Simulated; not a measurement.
Data:

```
CELL_PARAMETERS angstrom
      2.67786     0.00000     0.00000
      0.00000     2.67786     0.00000
      0.00000     0.00000     3.72522
ATOMIC_POSITIONS crystal
  Co 0.00000 0.00000 0.00000
  Pt 0.50000 0.50000 0.50000
```

The cell is taken as given; by LDA it stands under a pressure of -13.5 GPa.

Signs of the converged moments (0: under 0.4 μB), in the order of the atoms: + +.

The collinear ferromagnetic order is imposed and was not compared with others. The moments are laid along axes of the conventional cell, in Cartesian components: c = (0.00, 0.00, 1.00); a = (1.00, 0.00, 0.00); a+b = (0.71, 0.71, 0.00). Mesh 18×18×14, Fermi-Dirac width 0.05 eV; energies are free energies at that width, and shape anisotropy is left out.

Question: Compute, with LDA with self-consistent spin-orbit coupling, the easy direction and the energies of the other directions.

Answer: Lowest: c. E(a) − E(c) = 1.3 meV a cell (7.9 MJ/m³); E(a+b) − E(c) = 1.3 meV a cell (7.8 MJ/m³).

Question: The magnetisation is 0.77 MA/m. Give the anisotropy field and the hardness parameter κ = √(K/(μ₀M²)).

Answer: With K ≈ 7.8 MJ/m³: μ₀H_a = 2K/M = 20 T and κ = 3.2, without thermal spin disorder.
